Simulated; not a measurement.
Start of a relaxation of Hf-slab on WSe2 (a run towards one local minimum of the spacing) (WSe2 trigonal-prismatic (1H); facing atoms over hollows or bridges; layers strained to one cell):

```yaml
crystal:
  lattice:
    - [3.28548, 0.00000, 0.00000]
    - [-1.64274, 2.84531, 0.00000]
    - [0.00000, 0.00000, 31.76000]
  atoms:
    - { symbol: Se, position: [0.66667, 0.33333, 0.28338] }
    - { symbol: W, position: [0.33333, 0.66667, 0.33627] }
    - { symbol: Se, position: [0.66667, 0.33333, 0.38917] }
    - { symbol: Hf, position: [0.33333, 0.66667, 0.48048] }
    - { symbol: Hf, position: [0.00000, 0.00000, 0.55919] }
    - { symbol: Hf, position: [0.33333, 0.66667, 0.63791] }
    - { symbol: Hf, position: [0.00000, 0.00000, 0.71662] }
```

Calculation: PBE (plane waves to 420 eV, PAW). Scalar-relativistic, without spin–orbit coupling. Its k-point mesh 15×15×1, Fermi–Dirac width 0.05 eV. A dipole correction is on.

Without a dispersion term the force test is met over a range of spacings. Held fixed: the whole cell; x and y of atoms 6, 7 are held; free forces relaxed under 0.012 eV/Å.

### Question
What does it relax into, and how much energy is released?

### Answer
The energy falls by 0.463 eV, and the end has space group P3m1, which the start had and the run cannot lower; the largest move of an atom within the cell is 0.568 Å (Se3).

```yaml
crystal:
  lattice:
    - [3.28548, 0.00000, 0.00000]
    - [-1.64274, 2.84531, 0.00000]
    - [0.00000, 0.00000, 31.76000]
  atoms:
    - { symbol: Se, position: [0.66667, 0.33333, 0.29686] }
    - { symbol: W, position: [0.33333, 0.66667, 0.34989] }
    - { symbol: Se, position: [0.66667, 0.33333, 0.40705] }
    - { symbol: Hf, position: [0.33333, 0.66667, 0.47135] }
    - { symbol: Hf, position: [0.00000, 0.00000, 0.54662] }
    - { symbol: Hf, position: [0.33333, 0.66667, 0.62901] }
    - { symbol: Hf, position: [0.00000, 0.00000, 0.70223] }
```
